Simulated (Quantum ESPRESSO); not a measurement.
Input and output of a self-consistent single point for La (P-1, 2 atoms in the cell) (Quantum ESPRESSO).

Computed with BLYP, GBRV 1.5 ultrasoft (PBE) pseudopotentials (plane waves; Quantum ESPRESSO 7.5).

```
La
1.0
    3.76095     0.00000     0.00000
   -1.88048     3.25708     0.00000
    0.00000     0.00000     6.10626
La
2
Direct
  0.33603   0.65303   0.25708
  0.66397   0.34697   0.74292
```

Reference input (self-consistent single point, DFT, PBE, plane waves, GBRV 1.5 ultrasoft (PBE) pseudopotentials): ecutwfc = 40 Ry; ecutrho = 200 Ry; occupations = smearing; smearing = fd; degauss = 0.0073499 Ry; potentials = {La: la_pbe_v1.uspp.F.UPF}; K_POINTS = automatic 10 10 5 0 0 0; conv_thr = 1e-10 Ry. This run's input differs from it in these lines:

```diff
@@ -17,2 +17,3 @@
    degauss = 0.0073499,
+   input_dft = 'blyp',
 /
```

Output (repeated stretches shortened):

```
     Self-consistent Calculation

     iteration #  1     ecut=    40.00 Ry     beta= 0.70

     Threshold (ethr) on eigenvalues was too large:
     Diagonalizing with lowered threshold

     negative rho (up, down):  1.124E-01 0.000E+00

     total energy              =    -204.52246614 Ry
     estimated scf accuracy    <       0.02544588 Ry

     iteration #  2     ecut=    40.00 Ry     beta= 0.70

     negative rho (up, down):  1.093E-01 0.000E+00

     total energy              =    -204.51043149 Ry
     estimated scf accuracy    <       0.18513181 Ry

     iteration #  3     ecut=    40.00 Ry     beta= 0.70

     negative rho (up, down):  1.017E-01 0.000E+00

     total energy              =    -204.53461777 Ry
     estimated scf accuracy    <       0.00066014 Ry

   [... 7 blocks of this kind left out ...]

     iteration # 11     ecut=    40.00 Ry     beta= 0.70

     negative rho (up, down):  1.003E-01 0.000E+00

     total energy              =    -204.53502536 Ry
     estimated scf accuracy    <          1.2E-09 Ry

     iteration # 12     ecut=    40.00 Ry     beta= 0.70

     negative rho (up, down):  1.003E-01 0.000E+00
     End of self-consistent calculation

     Number of k-points >= 100: set verbosity='high' to print the bands.

     the Fermi energy is    11.6823 ev

!    total energy              =    -204.53502536 Ry
     estimated scf accuracy    <          7.6E-11 Ry
     smearing contrib. (-TS)   =      -0.00937645 Ry
     internal energy E=F+TS    =    -204.52564891 Ry

     convergence has been achieved in  12 iterations

     negative rho (up, down):  1.003E-01 0.000E+00

     Forces acting on atoms (cartesian axes, Ry/au):

     atom    1 type  1   force =    -0.00014166    0.00058928   -0.00543706
     atom    2 type  1   force =     0.00014166   -0.00058928    0.00543706

     Total force =     0.007737     Total SCF correction =     0.000043

     negative rho (up, down):  1.003E-01 0.000E+00
          total   stress  (Ry/bohr**3)                   (kbar)     P=       24.29
   0.00016954  -0.00000720   0.00000324           24.94       -1.06        0.48
  -0.00000720   0.00015312  -0.00000392           -1.06       22.52       -0.58
   0.00000324  -0.00000392   0.00017263            0.48       -0.58       25.39

   JOB DONE.
```

The run converged in 12 iterations. Against the reference run the pressure goes from 0.48 to 2.43 GPa and the largest force goes from 0.136 to 0.141 eV/Å.

The starting cell was generated: these elements placed on a structure prototype, without a prior relaxation; it need not be a known phase or ordering of this composition. Its atoms were displaced at random from the sites of space group no. 194.

Cost on one core of a shared machine: roughly 2 min.
